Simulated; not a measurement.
Starting geometry of a relaxation of a model of amorphous Zr29O58 on rock-salt TiN (111), as a machine-learned potential (CHGNet) left it. It is a model cell: composition and starting density were chosen by hand.

```
CELL_PARAMETERS angstrom
      9.00904     0.00000     0.00000
      0.00000    10.40274     0.00000
      0.00000     0.00000    20.45226
ATOMIC_POSITIONS crystal
  N  0.17662 0.07352 0.01622
  N  0.00311 0.33610 0.01981
  N  0.17151 0.58127 0.01525
  N  0.99002 0.82818 0.00898
  N  0.50139 0.07967 0.01262
  N  0.34317 0.33102 0.01246
  N  0.49006 0.57611 0.01796
  N  0.33026 0.82826 0.01360
  N  0.84678 0.09715 0.01243
  N  0.67651 0.32684 0.01137
  N  0.82696 0.58858 0.01767
  N  0.66610 0.82938 0.01919
  N  0.00084 0.99667 0.13465
  N  0.17008 0.24883 0.13368
  N  0.00108 0.49991 0.13409
  N  0.16491 0.74879 0.13532
  N  0.33485 0.99761 0.13364
  N  0.50461 0.24640 0.13219
  N  0.33463 0.49883 0.13473
  N  0.49982 0.75089 0.13560
  N  0.66932 0.99761 0.13321
  N  0.83631 0.24833 0.13390
  N  0.66879 0.49919 0.13478
  N  0.83362 0.75016 0.13555
  N  0.16367 0.41520 0.25278
  N  0.00133 0.16351 0.25397
  N  0.16779 0.91583 0.25752
  N  0.00070 0.66760 0.25846
  N  0.50396 0.41705 0.25060
  N  0.33513 0.16339 0.25153
  N  0.50000 0.91851 0.25578
  N  0.33393 0.66966 0.25378
  N  0.83548 0.41755 0.25554
  N  0.67053 0.16263 0.25222
  N  0.83490 0.91377 0.25783
  N  0.66931 0.66677 0.25649
  Ti 0.00636 0.16749 0.07467
  Ti 0.16724 0.41497 0.07233
  Ti 0.99597 0.66341 0.07374
  Ti 0.16838 0.91384 0.07513
  Ti 0.33168 0.16286 0.07161
  Ti 0.50590 0.41583 0.07302
  Ti 0.33601 0.66599 0.07406
  Ti 0.50472 0.91219 0.07332
  Ti 0.67643 0.16151 0.07197
  Ti 0.83447 0.42257 0.07244
  Ti 0.65813 0.66201 0.07276
  Ti 0.83169 0.91503 0.07326
  Ti 0.16749 0.07975 0.19327
  Ti 0.00003 0.33242 0.19304
  Ti 0.16540 0.58419 0.19344
  Ti 0.00057 0.83194 0.19583
  Ti 0.50287 0.08022 0.19128
  Ti 0.33603 0.33102 0.19009
  Ti 0.50194 0.58449 0.19322
  Ti 0.33344 0.83443 0.19473
  Ti 0.83614 0.07960 0.19372
  Ti 0.67118 0.33182 0.19156
  Ti 0.83462 0.58402 0.19482
  Ti 0.66885 0.83300 0.19526
  Ti 0.00343 0.00132 0.31587
  Ti 0.17171 0.24445 0.30715
  Ti 0.99907 0.50271 0.31287
  Ti 0.17011 0.74944 0.31372
  Ti 0.33294 0.00238 0.31414
  Ti 0.50531 0.24914 0.30278
  Ti 0.33180 0.49715 0.30284
  Ti 0.50362 0.75347 0.31265
  Ti 0.67013 0.99809 0.31667
  Ti 0.82953 0.24747 0.31211
  Ti 0.66751 0.49890 0.31227
  Ti 0.83086 0.74826 0.31701
  Zr 0.94895 0.58724 0.62904
  Zr 0.46831 0.23974 0.44805
  Zr 0.15499 0.73717 0.94547
  Zr 0.59352 0.50003 0.66750
  Zr 0.40899 0.84664 0.47778
  Zr 0.67733 0.76474 0.57388
  Zr 0.17961 0.21030 0.82769
  Zr 0.28533 0.67875 0.68361
  Zr 0.06492 0.53322 0.82637
  Zr 0.06194 0.28680 0.45926
  Zr 0.38398 0.96758 0.93984
  Zr 0.71451 0.03643 0.82753
  Zr 0.95240 0.92144 0.71066
  Zr 0.53328 0.19275 0.68702
  Zr 0.03514 0.79437 0.47932
  Zr 0.50899 0.24296 0.94826
  Zr 0.32989 0.49208 0.94583
  Zr 0.79160 0.73603 0.94541
  Zr 0.91323 0.24093 0.68237
  Zr 0.86235 0.28676 0.94468
  Zr 0.34969 0.54248 0.44767
  Zr 0.66509 0.45070 0.82651
  Zr 0.31571 0.97924 0.72923
  Zr 0.74353 0.51993 0.47650
  Zr 0.59236 0.76253 0.79978
  Zr 0.24131 0.37644 0.68527
  Zr 0.77727 0.06641 0.54550
  Zr 0.17360 0.08787 0.57363
  Zr 0.00419 0.00617 0.94892
  O  0.18508 0.38418 0.87301
  O  0.66535 0.59163 0.75169
  O  0.71821 0.17920 0.62802
  O  0.25515 0.69921 0.49018
  O  0.34994 0.84552 0.37969
  O  0.12300 0.03081 0.76883
  O  0.96598 0.04503 0.63312
  O  0.53792 0.04002 0.75219
  O  0.84426 0.42873 0.66524
  O  0.66026 0.32801 0.36401
  O  0.93751 0.63935 0.52578
  O  0.20204 0.42372 0.48445
  O  0.63210 0.33738 0.74255
  O  0.99450 0.16414 0.88358
  O  0.77225 0.86021 0.76875
  O  0.18572 0.57777 0.36864
  O  0.87161 0.42437 0.86067
  O  0.48938 0.58112 0.36405
  O  0.84674 0.10329 0.75006
  O  0.84628 0.88085 0.52016
  O  0.85830 0.76666 0.64658
  O  0.66491 0.83833 0.36711
  O  0.37494 0.51826 0.72673
  O  0.19860 0.92201 0.51967
  O  0.97228 0.67193 0.88551
  O  0.17119 0.54247 0.62325
  O  0.16212 0.09393 0.36887
  O  0.53868 0.91022 0.86731
  O  0.18393 0.91261 0.89715
  O  0.32807 0.22612 0.74463
  O  0.00783 0.82570 0.38344
  O  0.65244 0.64416 0.87471
  O  0.82907 0.92505 0.89429
  O  0.38765 0.79549 0.75740
  O  0.56192 0.69390 0.49027
  O  0.35317 0.07118 0.64066
  O  0.64423 0.16269 0.48976
  O  0.35141 0.14443 0.88495
  O  0.53250 0.42617 0.47869
  O  0.49383 0.68246 0.63651
  O  0.10535 0.26376 0.62529
  O  0.34628 0.33609 0.36746
  O  0.16617 0.85381 0.67688
  O  0.44884 0.35198 0.63454
  O  0.25360 0.62320 0.87188
  O  0.68411 0.20788 0.87605
  O  0.06310 0.33442 0.75328
  O  0.28191 0.18452 0.50139
  O  0.71075 0.55895 0.58266
  O  0.83513 0.08436 0.36402
  O  0.56116 0.92494 0.54714
  O  0.00611 0.32959 0.36601
  O  0.81582 0.57675 0.38297
  O  0.07024 0.61305 0.73509
  O  0.98173 0.12931 0.51280
  O  0.49307 0.09996 0.37018
  O  0.49481 0.41235 0.88534
  O  0.87818 0.37753 0.49249
```

Computed with PBE, scalar-relativistic without spin-orbit coupling (plane waves to 420 eV, PAW). Sampling: a 2×2×1 Γ-centred mesh; Fermi-Dirac width 0.1 eV; no spin polarisation. The cell may change along c alone.

Bonds are counted up to N-N 1.70 Å, N-Ti 2.42 Å, N-Zr 2.56 Å, N-O 1.64 Å, Ti-Ti 3.12 Å, Ti-Zr 3.27 Å, Ti-O 2.42 Å, Zr-Zr 3.41 Å, Zr-O 2.72 Å, O-O 1.58 Å. Two cations that share two anions don't count as bonded, nor two that share one unless they lie closer than Ti-Ti 3.04 Å, Ti-Zr 3.18 Å, Zr-Zr 3.32 Å.

Question: What does the relaxation do?

Answer: The energy falls by 22 meV/atom in 34 steps, and the largest force component goes from 0.91 to 0.029 eV/Å. Self-consistency was reached. The volume changes by -1.6 %, to 1885.6 Å³ (the energy change holds a step of up to some meV/atom where a fresh plane-wave basis is taken at the new cell). Stress components of up to 1.5 GPa stay. Mean coordination at one set of cut-offs (metal atoms count anions alone where O, N, F or Cl are present; crystal and film together): N 5.56 to 5.56, Ti 6.00 to 6.00, Zr 5.86 to 5.93, O 3.21 to 3.24.

Question: How do the atoms move (Å, apart from the cell's own change and a common shift)?

Answer: 
```csv
atom,dx,dy,dz
O122,1.49,-0.68,-1.02
Zr73,0.54,-0.79,-1.32
O124,-1.52,0.32,0.36
O141,1.49,0.20,0.14
O155,-0.40,1.42,0.08
Zr80,-0.98,0.23,-0.19
O112,-0.49,-0.04,-0.67
O144,0.10,0.55,-0.39
Zr76,0.63,0.02,-0.25
Zr96,-0.12,-0.53,-0.38
O150,-0.20,-0.33,-0.54
O114,0.64,-0.02,-0.13
Zr78,0.11,-0.31,-0.51
O135,0.01,-0.06,-0.59
O103,-0.55,-0.24,-0.04
O145,0.16,0.43,0.36
O110,0.37,0.11,-0.40
O136,-0.50,-0.14,0.00
O131,0.17,0.35,0.18
Zr85,0.17,0.17,0.31
O113,-0.31,0.05,0.20
Zr97,-0.03,-0.08,-0.36
Zr82,0.15,-0.32,-0.03
O127,0.30,-0.16,-0.09
Zr100,-0.09,-0.14,0.29
O140,-0.27,-0.16,0.04
O137,0.11,0.28,0.06
O129,-0.12,-0.15,-0.24
O116,-0.14,0.07,-0.22
Zr86,0.01,0.26,0.09
O120,0.12,0.00,0.24
O133,0.14,0.06,-0.22
O107,0.25,0.04,0.05
O111,0.04,0.08,0.23
O152,0.02,-0.14,-0.20
O105,-0.23,-0.03,0.01
Zr81,0.19,-0.01,0.13
O143,-0.14,-0.03,0.18
O121,0.03,0.01,0.22
O154,0.02,-0.10,-0.20
O108,-0.14,0.06,0.16
Zr95,0.20,-0.01,-0.07
O128,-0.06,0.08,0.18
Zr74,-0.07,-0.13,0.13
O159,0.15,-0.07,0.09
O109,0.02,0.18,-0.02
Zr89,0.13,0.07,0.10
Zr91,-0.06,0.05,0.16
Zr77,-0.17,0.01,0.04
Zr87,-0.08,0.00,0.15
O146,0.13,0.04,0.08
O119,0.00,-0.07,0.12
O102,0.00,0.04,0.14
O142,0.02,-0.02,0.14
O157,-0.02,-0.07,0.12
Zr93,-0.11,-0.03,0.08
Zr83,0.06,-0.07,-0.10
Ti66,-0.03,0.03,0.13
O149,-0.06,-0.05,0.11
Zr98,-0.04,0.10,0.08
O151,-0.03,0.01,0.13
O156,-0.02,-0.05,0.12
O115,0.11,0.01,0.06
O123,-0.02,-0.07,0.09
Zr99,-0.05,-0.01,0.11
O148,-0.05,-0.05,0.09
O118,0.00,0.03,0.11
O126,0.11,-0.01,0.03
Zr79,0.05,0.06,0.08
O138,0.02,0.05,0.10
O147,-0.01,-0.09,0.05
Ti61,-0.05,0.04,0.08
N1,-0.08,0.03,0.04
Ti52,0.00,0.00,0.09
O134,0.01,-0.03,-0.09
Zr84,-0.07,-0.05,0.04
N34,-0.04,0.00,0.08
Ti53,-0.04,0.02,0.08
Ti54,-0.04,0.00,0.08
O153,-0.04,0.00,0.08
O106,-0.07,-0.05,0.00
O117,-0.05,-0.02,0.06
Ti71,-0.06,-0.02,-0.05
O104,-0.06,0.03,0.04
Ti57,-0.03,0.00,0.07
Ti62,-0.03,0.03,0.06
Ti67,0.00,-0.01,0.08
N27,-0.02,0.01,0.07
N31,-0.01,-0.01,0.07
N30,-0.01,0.01,0.07
N32,-0.01,-0.03,0.07
Ti64,-0.04,-0.01,0.06
Zr92,-0.02,-0.06,0.03
Ti68,0.00,-0.04,0.06
Ti49,-0.01,-0.01,0.07
Zr90,0.02,-0.05,-0.04
N26,-0.03,0.01,0.06
Zr75,0.04,0.04,0.04
Zr94,0.05,0.03,0.03
Ti58,-0.03,-0.01,0.06
Ti56,-0.02,-0.03,0.06
N35,-0.02,0.01,0.06
N7,0.05,0.03,0.01
O125,-0.02,0.06,-0.01
N12,0.01,-0.02,-0.06
Ti51,-0.02,0.00,0.06
O139,0.03,-0.05,-0.01
N29,-0.04,-0.03,0.03
O158,0.05,-0.01,-0.02
Ti59,-0.02,0.00,0.05
Ti69,0.01,-0.01,0.06
N10,-0.01,0.06,0.00
N5,0.00,-0.04,-0.04
Ti65,-0.03,0.02,0.04
N9,-0.04,-0.03,-0.01
Ti44,-0.01,0.02,-0.05
Ti55,-0.02,-0.03,0.03
Ti42,0.03,-0.03,0.03
Ti41,-0.04,0.03,-0.02
O132,-0.03,0.00,0.04
Ti63,0.01,-0.04,0.02
Ti70,-0.02,0.00,0.04
Ti40,-0.01,0.02,0.04
Ti72,-0.01,0.00,0.04
Ti60,-0.03,0.00,0.03
Ti38,0.00,0.00,-0.04
Ti45,-0.01,-0.03,-0.01
N28,-0.02,-0.02,0.03
Ti43,0.02,0.03,0.01
N36,-0.03,0.01,0.02
N33,-0.01,-0.03,0.01
N21,-0.02,0.00,0.03
Ti50,0.00,0.00,0.03
Ti46,-0.03,0.02,-0.01
O130,0.01,0.03,-0.01
N18,-0.03,-0.01,0.00
Ti39,0.02,0.01,-0.01
N25,-0.01,0.00,0.03
N22,-0.03,-0.01,0.00
Ti37,-0.02,0.01,0.01
Ti48,-0.01,0.00,-0.03
N8,0.02,0.01,-0.02
N6,-0.03,0.00,0.00
N13,-0.02,0.00,0.02
N14,-0.02,-0.01,0.01
Zr88,-0.02,0.00,0.01
N2,-0.02,-0.01,0.00
N4,0.00,0.00,0.02
Ti47,0.00,0.02,0.02
N19,-0.02,0.00,-0.02
N17,-0.01,0.00,0.02
Zr101,0.00,-0.01,0.01
N15,-0.02,0.00,0.01
N11,0.01,0.01,0.00
N24,0.00,0.01,0.01
N23,0.00,0.01,0.00
N3,0.00,-0.01,0.00
N16,0.00,0.00,0.00
N20,0.00,0.00,0.00
```
